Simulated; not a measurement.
**Migration barriers: Si vacancy in SiRu (Pm-3m), neutral cell**

Defect migration in SiRu (Pm-3m): Si vacancy, neutral cell. Level of theory: PBE, PAW (plane waves to 420 eV).

Settings: 54 host sites, the relaxed PBE lattice, a 2×2×2 k-point mesh shifted by half a step, smearing 0.10 eV, spin-restricted, no image-charge correction. No zero-point or tunnelling terms. The host's phase is taken as given; its stability against other phases was not computed. Forms of the defect that were not tried may lie lower.

Barriers: single points on a 3×3×3 k-point mesh shifted by half a step at the bands' geometries (they differ from the bands' own by up to 0.55 eV, and are uncertain by about as much).

```tsv
Route	Start site over the lowest site run (eV)	Hop (Å)	Forward barrier (eV)	Backward barrier (eV)	Neighbours at the start	Neighbours at the saddle	Saddle order	Forward, on the band's own sampling (eV)
a nearby Si atom hops onto the vacant site	0.00	2.77	1.87	1.87	4 Ru at 2.51, 4 Ru at 2.58; 4 Si at 2.93, Si at 3.11 Å	4 Ru at 2.23 Å	not checked, on a symmetry element	1.83
Ru moves across to the other sublattice, leaving an antisite beside a new vacancy	0.00	2.05	3.11	0.66	3 Ru at 2.91, 3 Ru at 2.99; Si at 2.47, 4 Si at 2.51, 2 Si at 2.52 Å	3 Ru at 2.68, 3 Ru at 3.11; 3 Si at 2.44, 3 Si at 3.16 Å	not checked, on a symmetry element	2.55
```

Paths come from climbing-image nudged elastic band runs. Of the routes that converged and passed our checks, the lowest saddle point lies 1.87 eV above the lowest of the sites run (a nearby Si atom hops onto the vacant site); other sites, such as split forms, and other routes may lie lower. A band can be held on a symmetry element, so unchecked saddle points there may be too high.
